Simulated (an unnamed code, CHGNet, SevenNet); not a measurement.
Ladder of methods for the formation enthalpy of AlB2-type ZrB₂

Reference value: -1.114 eV/atom (measured, 298 K, copied from a table, unchecked, not corrected to a static lattice; as tabulated in Wang et al. (2021), doi:10.1038/s41598-021-94550-5).

```json
[
 {"level (code)": "CHGNet 0.3.0 (CHGNet)", "value (eV/atom)": "-1.015", "difference (eV/atom)": "+0.099"},
 {"level (code)": "CHGNet-r²SCAN (CHGNet)", "value (eV/atom)": "-1.048", "difference (eV/atom)": "+0.066"},
 {"level (code)": "SevenNet-l3i5 (SevenNet)", "value (eV/atom)": "-0.996", "difference (eV/atom)": "+0.118"},
 {"level (code)": "LDA (unnamed code)", "value (eV/atom)": "-1.088", "difference (eV/atom)": "+0.026"},
 {"level (code)": "PBE (unnamed code)", "value (eV/atom)": "-1.019", "difference (eV/atom)": "+0.095"},
 {"level (code)": "PBEsol (unnamed code)", "value (eV/atom)": "-1.083", "difference (eV/atom)": "+0.031"},
 {"level (code)": "PBE-D3(BJ) (unnamed code)", "value (eV/atom)": "-1.096", "difference (eV/atom)": "+0.018"},
 {"level (code)": "PBE-D4 (unnamed code)", "value (eV/atom)": "-1.115", "difference (eV/atom)": "-0.001"},
 {"level (code)": "rVV10 (unnamed code)", "value (eV/atom)": "-0.942", "difference (eV/atom)": "+0.172"},
 {"level (code)": "r²SCAN (unnamed code)", "value (eV/atom)": "-1.068", "difference (eV/atom)": "+0.046"},
 {"level (code)": "HSE06 (unnamed code)", "value (eV/atom)": "-1.117", "difference (eV/atom)": "-0.003"},
 {"level (code)": "PBE0 (unnamed code)", "value (eV/atom)": "-1.118", "difference (eV/atom)": "-0.004"}
]
```

Leaving aside CHGNet 0.3.0, CHGNet-r²SCAN, SevenNet-l3i5, which can be fitted to such values or carry a doubt: Nearest, and too close to rank with a margin of 0.050 eV/atom (twice that across the reference) picked here for doubts on the reference and the settings, and for temperature and zero-point motion: PBE-D4 (-0.001 eV/atom), HSE06 (-0.003 eV/atom), PBE0 (-0.004 eV/atom), PBE-D3(BJ) (+0.018 eV/atom), LDA (+0.026 eV/atom), PBEsol (+0.031 eV/atom), r²SCAN (+0.046 eV/atom). PBE (+0.095 eV/atom) lies farther off. rVV10 (+0.172 eV/atom) lies farthest from it. Within 0.1 eV/atom: LDA, PBE, PBEsol, PBE-D3(BJ), PBE-D4, r²SCAN, HSE06, PBE0. The lowest first-principles rung that does so: DFT without exact exchange (LDA, PBE, PBEsol, PBE-D3(BJ), PBE-D4, r²SCAN).

The reference has no zero-point or thermal correction, while the calculations are for a static lattice, so the differences are not the levels' errors alone.  CHGNet 0.3.0: the energies of CHGNet 0.3.0 hold corrections fitted to measured formation enthalpies. CHGNet 0.3.0, CHGNet-r²SCAN, SevenNet-l3i5, LDA, PBE, PBEsol, PBE-D3(BJ), PBE-D4, rVV10, r²SCAN, HSE06, PBE0: an element's reference phase differs from the standard state of thermochemical tables. HSE06, PBE0: hybrids on metals are sensitive to the k mesh and can open a false gap. Values are at the level's own relaxed cell, except that HSE06's boron reference was not relaxed with HSE06; PBE0 at the r²SCAN cell. The unnamed code's density-functional and Hartree–Fock values are scalar-relativistic unless marked +SOC, with PAW data made under PBE.

Machine-learned potentials (CHGNet 0.3.0, CHGNet-r²SCAN, SevenNet-l3i5) are trained on DFT data, which may include these solids.

Differences are worked out from the printed values.

The unnamed code is an electronic-structure program.
